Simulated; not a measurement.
A short convergence ladder for CsPbI₃ (Pm-3m, 5 atoms in the cell)

```xyz
5
Lattice="6.2585 0.0000 0.0000 0.0000 6.2585 0.0000 0.0000 0.0000 6.2585" Properties=species:S:1:pos:R:3 pbc="T T T"
Cs     0.0000     0.0000     0.0000
Pb     3.1293     3.1293     3.1293
I      3.1293     0.0000     3.1293
I      0.0000     3.1293     3.1293
I      3.1293     3.1293     0.0000
```

Base method: PBE (plane waves, PAW).

Base settings: basis.ecutwfc = 420 eV; kpoints.mp_grid.grid = 4 4 4; hamiltonian.xc = pbe; hamiltonian.pseudopotentials = {kind: paw} (the program's default PAW files); scf.occupations.method = fermi_dirac; scf.occupations.width = 0.01 eV.

Core times come from one kind of shared machine, to one figure; runs under 30 s give none.

**Zone-centre phonons against the cutoff**

In this ladder: scf.occupations.method = fixed; scf.occupations.width = default; phonons.method = dfpt; phonons.dielectric = true; phonons.rigid_motions = translations.

The mesh stays at the base's, so the ladder's end is converged at best in this setting alone.

Frequencies are those of the unrelaxed cell, without the LO-TO term of polar crystals. The cubic cell is not stable: at 295 eV, two threefold optical levels at the zone centre are imaginary, both near 10i cm⁻¹.

Only quantities that move along the ladder and can be compared are tabulated.

ε∞ and Born charges come from denser meshes that the program picks itself. These don't settle them: at 295 eV, on 8×8×8 k-points, the program puts the mesh's error at about 0.1 in ε∞ and 0.3 e in the Born charges. The ladder thus shows their convergence with the cutoff only, not their final values.

```csv
basis.ecutwfc,highest zone-centre frequency (cm⁻¹),largest Born charge (mean of the diagonal) (e),mean ε∞,core time / last (rough)
210 eV,120.6,4.488,5.633,0.6
295 eV,86.9,4.849,5.970,0.3
420 eV,86.5,4.854,5.966,0.5
505 eV,86.5,4.854,5.966,1
```

Coarsest basis.ecutwfc that holds the largest Born charge (mean of the diagonal) within 0.02 e of the last step, with all finer ones: 295 eV, at about 0.3 of the last step's time; the step before is off by 0.37 e.

Coarsest basis.ecutwfc that holds the highest zone-centre frequency within 10 cm⁻¹ of the last step, with all finer ones: 295 eV, at about 0.3 of the last step's time; the step before is off by 34 cm⁻¹.

On the base run: the starting cell has typed, rounded lattice constants, without a prior relaxation at this level. Its lattice was rescaled by up to half a per cent.

Keys are those of the program.
